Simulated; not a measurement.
Consider a 32-atom supercell of BeO in the wurtzite structure (space group P6_3mc, No. 186; a = 2.693 Å, c = 4.373 Å) at its relaxed geometry.

Computed with PBEsol (plane waves to 420 eV, PAW, without spin-orbit coupling).

One neutral defect a cell, atoms relaxed at fixed cell.

One change was made to it. Results:

```csv
quantity,base,after
pressure,0.0 GPa,11.1 GPa
total moment of the cell,–,3.0 μB
largest displacement of a host atom from its site in the perfect cell,–,0.45 Å
gap of the supercell,7.51 eV,0.24 eV
```

Q: Which change produced these results?
A) Ba on a Be site
B) V on a Be site
C) Li interstitial (started 1.57 Å from the nearest host atom)

A: B, V on a Be site. For comparison, the pressure in the other runs: Li interstitial (started 1.57 Å from the nearest host atom) gives 8.3 GPa; Ba on a Be site gives 25.7 GPa.

The magnetic state is the one reached from the starting moments; the real material's order can differ, and small cells can't hold many antiferromagnetic ones. The cell is small, so the values are those of an ordered compound at a high defect concentration; dilute-limit values will differ. In the large cells the bands are folded and the gap is read at a few points only. Seeded moments were not kept for Ba on a Be site. A gap here joins edges of opposite spin (a spin-flip gap).

The program is a code for electronic structure.
